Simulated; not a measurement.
Step by step: surface energy of the W(100) slab, the mean of its two faces

We look at the surface energy of the W(100) slab, the mean of its two faces. Reaction: 10 W (bcc) → cell A.

A: a slab of W (bcc, Im-3m) cut along (100), 10 atoms, square cell of 3.18 Å (10.1 Å²), symmetry P4/nmm within 0.02 Å, 14.0 Å thick under 16 Å of vacuum, in-plane vectors held at the crystal's; planes from bottom to top: W × 10; all atoms within 0.5 Å of the crystal's sites, in a cell too small to show a reconstruction; spin state with PBE: run without spin.

Method: PAW, neutral cells at 0 K with nuclei at rest, on structures from PBE. The program runs with its PAW set soft_1. Other levels take these structures. The lattices are those relaxed with PBE, so at other levels the solids can be strained, which adds to the spread. A dispersion term (D3(BJ), or D4 for r2SCAN) was computed beside these levels and is taken off wherever the name lacks it. Space groups of crystals are read within 0.01 Å. Spin-orbit coupling is left out.

Total energies of the cells in eV, at zero smearing width. They compare only within one column; the weights balance every element.

```tsv
cell	atoms	weight	PBE	PBEsol
A: W(100) slab	10	+1	-103854.13764	-102570.23509
W (bcc)	1	−10	-10385.92086	-10257.57005
```

PBE: (-103854.13764) − 10 × (-10385.92086) = 5.0710 eV; dividing by 2 × 10.137 Å² and converting at 16.022 J/m² per eV/Å² gives 4.01 J/m².

PBEsol: (-102570.23509) − 10 × (-10257.57005) = 5.4654 eV; dividing by 2 × 10.137 Å² and converting at 16.022 J/m² per eV/Å² gives 4.32 J/m².
